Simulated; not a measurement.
**(GaSb)7/(InAs)1 zinc blende (001) superlattice on InP**

A (001) superlattice of 7 double layers of GaSb and 1 of InAs (both in the zinc blende type), in-plane lattice that of InP; the cell holds Ga7Sb7In1As1; its two interfaces are unlike, and offsets are their mean.

The numbers are results of PBE (plane waves to 420 eV, PAW), not measurements. Scalar-relativistic, without spin–orbit coupling; with elements this heavy it can move edges by tenths of an eV. Its k-point mesh 7×7×2, Fermi–Dirac width 0.01 eV.

- period: 25.69 Å
- in-plane lattice vector: 4.215 Å
- strain of bulk GaSb held on this lattice, in plane and along the normal: -4.09 %, then +3.34 %
- strain of bulk InAs held on this lattice, in plane and along the normal: -3.66 %, then +3.74 %
- PBE gap of the superlattice over the mesh and listed points off it: under 0.05 eV

```
CELL_PARAMETERS angstrom
      4.21475     0.00000     0.00000
      0.00000     4.21475     0.00000
      0.00000     0.00000    25.69457
ATOMIC_POSITIONS crystal
  Ga 0.00000 0.00000 0.99971
  Sb 0.50000 0.00000 0.06227
  Ga 0.50000 0.50000 0.12457
  Sb 0.00000 0.50000 0.18702
  Ga 0.00000 0.00000 0.24946
  Sb 0.50000 0.00000 0.31189
  Ga 0.50000 0.50000 0.37436
  Sb 0.00000 0.50000 0.43678
  Ga 0.00000 0.00000 0.49927
  Sb 0.50000 0.00000 0.56168
  Ga 0.50000 0.50000 0.62419
  Sb 0.00000 0.50000 0.68660
  Ga 0.00000 0.00000 0.74921
  Sb 0.50000 0.00000 0.81106
  In 0.50000 0.50000 0.88276
  As 0.00000 0.50000 0.94566
```
